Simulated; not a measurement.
Defect migration in silicon: interstitial O, neutral cell. The step: several atoms move together, O the farthest; the atom moves 1.93 Å along (0.22, 0.27, 0.05) of the unit cell; the moving atom starts with neighbours 2 Si at 1.63 Å and ends with 2 Si at 1.63 Å. A PBE band (plane-wave PAW, the Γ point alone, 216 host sites, 81 SCF runs with any check of the saddle's order, static, no finite-size correction) gives a forward barrier of 2.22 eV. The saddle point's order was not checked, and it lies on a symmetry element of the cell, where a band can be held. The charge state is imposed; whether it is stable for some Fermi level was not computed. Sites that were not tried may lie lower.

Single points at the band's start and saddle point can refine it. Rough cost of one point, in units of the band's mean SCF on the same machine:

| Level | Cost of one point |
|---|---|
| PBE, a 2×2×2 k-point mesh shifted by half a step | about 10 |
| r2SCAN at 500 eV, the Γ point alone | about 2 |

### Question
Which of these move the barrier by more than 0.1 eV, and how far does each move it?

### Answer
PBE, a 2×2×2 k-point mesh shifted by half a step: +0.12 eV; r2SCAN at 500 eV, the Γ point alone: +0.38 eV. Each functional is compared with PBE at the same k-points.

The program is an electronic-structure code.
